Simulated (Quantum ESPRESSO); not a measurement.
A self-consistent single point of HfMg₁₄Cd (Amm2, 16 atoms in the cell) with Quantum ESPRESSO.

Level of theory: LDA (PZ), PseudoDojo fully relativistic norm-conserving (PBE) pseudopotentials (plane waves; Quantum ESPRESSO 7.5). Spin–orbit coupling is off, so the code averages the fully relativistic pseudopotentials to scalar-relativistic ones.

```yaml
crystal:
  lattice:
    - [10.15560, 0.00000, 0.00000]
    - [0.00000, 3.17632, 5.56109]
    - [0.00000, -3.17632, 5.56109]
  atoms:
    - { symbol: Mg, position: [0.00000, 0.16683, 0.16683] }
    - { symbol: Mg, position: [0.00000, 0.66664, 0.66664] }
    - { symbol: Mg, position: [0.50000, 0.16488, 0.67164] }
    - { symbol: Mg, position: [0.50000, 0.67164, 0.16488] }
    - { symbol: Mg, position: [0.00000, 0.16718, 0.66628] }
    - { symbol: Mg, position: [0.00000, 0.66628, 0.16718] }
    - { symbol: Mg, position: [0.25207, 0.33737, 0.83099] }
    - { symbol: Mg, position: [0.74793, 0.83099, 0.33737] }
    - { symbol: Mg, position: [0.74793, 0.33737, 0.83099] }
    - { symbol: Mg, position: [0.25207, 0.83099, 0.33737] }
    - { symbol: Mg, position: [0.25275, 0.33291, 0.33291] }
    - { symbol: Mg, position: [0.74725, 0.33291, 0.33291] }
    - { symbol: Mg, position: [0.25058, 0.83092, 0.83092] }
    - { symbol: Mg, position: [0.74942, 0.83092, 0.83092] }
    - { symbol: Hf, position: [0.50000, 0.66837, 0.66837] }
    - { symbol: Cd, position: [0.50000, 0.16379, 0.16379] }
```

Reference input (self-consistent single point, DFT, LDA (PZ), plane waves, GBRV 1.5 ultrasoft (LDA) pseudopotentials): ecutwfc = 40 Ry; ecutrho = 320 Ry; occupations = smearing; smearing = methfessel-paxton; degauss = 0.0147 Ry; potentials = {Mg: mg_lda_v1.4.uspp.F.UPF, Hf: hf_lda_v1.uspp.F.UPF, Cd: cd_lda_v1.uspp.F.UPF}; K_POINTS = automatic 2 3 3 0 0 0; conv_thr = 1e-10 Ry; mixing_beta = 0.7. This run's input differs from it in these lines:

```diff
@@ -12,4 +12,3 @@
  ntyp = 3
- ecutwfc = 40
- ecutrho = 320
+ ecutwfc = 105
  occupations = 'smearing'
@@ -17,2 +16,3 @@
  degauss = 0.0147
+ input_dft = 'pz'
 /
@@ -23,5 +23,5 @@
 ATOMIC_SPECIES
-Mg    24.3050  mg_lda_v1.4.uspp.F.UPF
-Hf   178.4900  hf_lda_v1.uspp.F.UPF
-Cd   112.4140  cd_lda_v1.uspp.F.UPF
+Mg    24.3050  Mg.upf
+Hf   178.4900  Hf.upf
+Cd   112.4140  Cd.upf
 CELL_PARAMETERS angstrom
```

The program printed (abridged):

```
     Message from routine setup:
     using ibrav=0 with symmetry is DISCOURAGED, use correct ibrav instead
     G-vector sticks info
     --------------------
     sticks:   dense  smooth     PW     G-vecs:    dense   smooth      PW
     Sum        7751    7751   2101               351919   351919   49195

     bravais-lattice index     =            0
   [... lines left out ...]
         4        Mg     tau(   4) = (   0.5000000   0.1584967   0.4580688  )
         5        Mg     tau(   5) = (   0.0000000  -0.1561010   0.4563931  )
         6        Mg     tau(   6) = (   0.0000000   0.1561010   0.4563931  )
         7        Mg     tau(   7) = (   0.2520700  -0.1543870   0.6397805  )
         8        Mg     tau(   8) = (   0.7479300   0.1543870   0.6397805  )
         9        Mg     tau(   9) = (   0.7479300  -0.1543870   0.6397805  )
        10        Mg     tau(  10) = (   0.2520700   0.1543870   0.6397805  )
        11        Mg     tau(  11) = (   0.2527500   0.0000000   0.3645954  )
        12        Mg     tau(  12) = (   0.7472500   0.0000000   0.3645954  )
        13        Mg     tau(  13) = (   0.2505800   0.0000000   0.9100045  )
        14        Mg     tau(  14) = (   0.7494200   0.0000000   0.9100045  )
        15        Hf     tau(  15) = (   0.5000000   0.0000000   0.7319835  )
        16        Cd     tau(  16) = (   0.5000000   0.0000000   0.1793790  )

     number of k points=     8  Methfessel-Paxton smearing, width (Ry)=  0.0147
                       cart. coord. in units 2pi/alat
        k(    1) = (   0.0000000   0.0000000   0.0000000), wk =   0.1111111
        k(    2) = (   0.0000000  -0.5328817   0.3043648), wk =   0.4444444
        k(    3) = (   0.0000000   0.0000000   0.6087296), wk =   0.2222222
        k(    4) = (   0.0000000   1.0657633  -0.0000000), wk =   0.2222222
        k(    5) = (  -0.5000000   0.0000000   0.0000000), wk =   0.1111111
        k(    6) = (  -0.5000000  -0.5328817   0.3043648), wk =   0.4444444
        k(    7) = (  -0.5000000   0.0000000   0.6087296), wk =   0.2222222
        k(    8) = (  -0.5000000   1.0657633  -0.0000000), wk =   0.2222222

     Dense  grid:   351919 G-vectors     FFT dimensions: ( 125,  80,  80)

     Initial potential from superposition of free atoms

     starting charge     171.9866, renormalised to     172.0000

 %%%%%%%%%%%%%%%%%%%%%%%%%%%%%%%%%%%%%%%%%%%%%%%%%%%%%%%%%%%%%%%%%%%%%%%%%%%%%%
     Error in routine cdiaghg (102):
     eigenvectors failed to converge
 %%%%%%%%%%%%%%%%%%%%%%%%%%%%%%%%%%%%%%%%%%%%%%%%%%%%%%%%%%%%%%%%%%%%%%%%%%%%%%

     stopping ...
```

The program stopped before any SCF iteration. 

The starting cell comes from a database of computed structures (which also holds hypothetical and non-ambient phases and stackings), without a prior relaxation at this level.
